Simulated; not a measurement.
Structure of amorphous alumina (Al32O48) (periodic cell):

```xyz
80
Lattice="9.4977 -0.0668 0.0121 -0.0668 9.7375 0.0003 0.0121 0.0003 9.8627" Properties=species:S:1:pos:R:3 pbc="T T T"
Al     6.2192     0.9937     3.7677
Al     1.1646     5.2445     9.7211
Al     6.1853     5.1914     3.3934
Al     7.7462     3.2272     5.9509
Al     7.8899     3.5780     9.2150
Al     3.0497     9.4808     7.7932
Al     2.9075     7.2261     5.7284
Al     2.2412     8.3100     2.8357
Al     9.4236     5.2122     7.0024
Al     1.0073     8.0013     8.3778
Al     8.0014     7.9870     6.6126
Al     7.7911     0.7484     1.2111
Al     8.3913     8.0877     3.8823
Al     5.9452     0.5325     6.8138
Al     5.9227     6.0349     6.2537
Al     4.1618     0.9563     2.1616
Al     3.9629     5.9208     1.2829
Al     5.2583     3.4906     7.9683
Al     0.6695     0.6236     6.1320
Al     5.7105     3.2926     1.4332
Al     1.4787     0.5439     0.6010
Al     8.9255     1.2839     3.7521
Al     2.9411     3.0251     9.8077
Al     5.9022     8.1627     8.8882
Al     2.8054     1.7037     4.8893
Al     9.2701     7.7395     1.3544
Al     6.0944     7.8889     1.7266
Al     8.5750     0.8849     8.1356
Al     4.8982     8.2091     4.2607
Al     2.9012     4.3579     6.9204
Al     8.9750     3.7597     2.0945
Al     1.3039     4.4384     4.5909
O      7.9546     4.2791     7.5950
O      5.0913     9.2202     2.6756
O      7.4131     7.1877     5.1156
O      4.1444     2.2899     0.9743
O      4.7959     9.4327     7.9931
O      2.8379     6.9747     1.9883
O      9.1407     4.3355     0.3663
O      3.0211     8.4229     4.4075
O      6.4661     4.6830     5.1190
O      9.2896     9.4369     0.7737
O      7.9819     1.8012     9.4956
O      5.5432     6.8735     3.1832
O      6.5874     7.0695     7.6148
O      9.2576     4.3086     5.4868
O      9.0044     1.8853     6.7467
O      5.1593     7.0349     0.3648
O      2.8028     4.7959     0.3514
O      8.9665     1.9811     2.1320
O      0.5070     7.9945     2.9806
O      0.6309     6.9617     0.0024
O      6.6752     9.0723     0.4160
O      4.6532     7.0942     5.6479
O      5.6824     9.6515     5.1743
O      4.8241     4.6365     2.2348
O      9.3131     6.9501     7.3294
O      7.8065    -0.0473     3.1557
O      7.2540     4.2014     2.3241
O      7.5115     2.0717     4.5577
O      1.4648     2.1593     0.0314
O      6.1519     2.3056     6.9636
O      0.8559     4.4175     2.9371
O      7.2867     9.4645     7.5311
O      2.4509     7.8571     7.2837
O      2.5174     0.1976     2.0451
O      1.3853     4.8283     7.9665
O      9.0656     9.0190     5.3789
O      7.7784     7.2701     2.1447
O      1.0528     1.3688     4.4532
O      0.3312     9.5741     7.8079
O      4.2376     1.6407     3.8329
O      4.6646     4.9464     7.1194
O      2.2524     9.1939     9.3304
O      2.5468     0.7435     6.4137
O      2.0822     5.7151     5.6006
O      6.2640     1.6618     2.0253
O      3.5477     3.0174     8.1352
O      6.1239     3.7305     9.5505
O      2.5470     3.3652     5.4276
```

Calculation: PBE, scalar-relativistic without spin-orbit coupling (plane waves to 420 eV, PAW).

It comes from a melt-quench run on a machine-learned potential (CHGNet), relaxed afterwards by DFT. O atoms were pushed apart under 1.9 Å during the dynamics, to hinder bonds among them. The hot cell started wider than the set density and was brought back towards it in steps. It is the lowest in DFT energy of 2 quenches. It is a model cell: composition and starting density were chosen by hand, and all elements were melted together. No dispersion term was used. A short ab initio anneal came between quench and relaxation. Its density started from a set value of 2.90 and ended at 2.97 g/cm³. The simulated quench (nominally 280 K/ps over its main leg) is rapid and tends to freeze in more defects than a deposited or slowly cooled glass has. A cell of this size samples the disorder only roughly. Volume and shape were free in the relaxation.

Cut-offs for bonds: Al-Al 2.66 Å, Al-O 2.38 Å, O-O 1.58 Å. Two cations that share two anions don't count as bonded, nor two that share one unless they lie closer than Al-Al 2.59 Å.

Question: Give the coordination numbers, mean bond lengths and angles.

Answer: 
The mean coordination of Al by anions comes out as 4.53 (18 with 4, 11 with 5, 3 with 6), the mean coordination of O comes out as 3.02 (3 with 2, 41 with 3, 4 with 4) and the mean Al-O bond is 1.848 Å (spread 0.103 Å, 145 counted). The bond angle at Al comes out as mean 107.5°, spread 23.4° and the bond angle at O is mean 116.4°, spread 18.5°.

Question: List the pairs of like atoms that count as bonded by the rules above.

Answer: There are none by these rules.
